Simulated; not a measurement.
```
CELL_PARAMETERS angstrom
      3.89415    -0.00007     0.02377
     -0.00007     3.89415     0.02377
     -0.47956    -0.47956    27.19203
ATOMIC_POSITIONS crystal
  Ga 0.04776 0.03199 0.14118
  Ga 0.54056 0.37190 0.04217
  Ga 0.06421 0.04239 0.34373
  Ga 0.55532 0.53349 0.24252
  Ga 0.22581 0.05714 0.54408
  Ga 0.56571 0.54995 0.44507
  P  0.04401 0.52414 0.08902
  P  0.05948 0.53823 0.29313
  P  0.55183 0.02899 0.19182
  P  0.07357 0.55370 0.49723
  P  0.56872 0.04588 0.39444
  As 0.51831 0.57181 0.73795
  As 0.98415 0.06411 0.63221
  As 0.53360 0.61355 0.95404
  As 0.02590 0.07940 0.84830
  Y  0.01931 0.07201 0.74021
  Y  0.49051 0.56395 0.63112
  Y  0.03376 0.10719 0.95513
  Y  0.52570 0.57840 0.84604
```

The first 11 atoms are the substrate (GaP-zb), the rest the film (YAs-rs).

Methods: PBE (plane waves to 420 eV, PAW); r2SCAN (plane waves to 500 eV, PAW). Geometries and values that name no level are of the first. Scalar-relativistic, without spin–orbit coupling; the runs are not spin-polarised; PBE gaps are too small against experiment. Its k-point mesh 8×8×1, Fermi–Dirac width 0.05 eV.

Problem. Describe the bonding at the interfaces and give the barriers.

Solution. A periodic stack without vacuum, rock-salt YAs (0 0 1) on zinc-blende GaP (0 0 1) (film strained to the substrate, faces as cut): substrate slab Ga6P5, film As4Y4, surface cells [[1, 0], [1, 1]] and [[1, 0], [1, 1]], film strained by -5.5 and -5.5 %, faces Ga/Ga and AsY/AsY as cut (like faces can put a slab off its formula).
The interface area is 15.2 Å² and the period is 27.20 Å. The gaps between the outermost planes at the two interfaces is 2.37 and 2.37 Å and the Ga–Y contacts across the interfaces within 1.22 times the sum of covalent radii comes out as 4, mean 3.23 Å. The As–Ga contacts across the interfaces within 1.22 times the sum of covalent radii is 2, mean 2.59 Å and the hole barrier (PBE) is 0.89 eV. The electron barrier (PBE) is 0.69 eV and the hole barrier (r2SCAN on the PBE geometry) is 1.06 eV. The electron barrier (r2SCAN on the PBE geometry) is 0.83 eV.
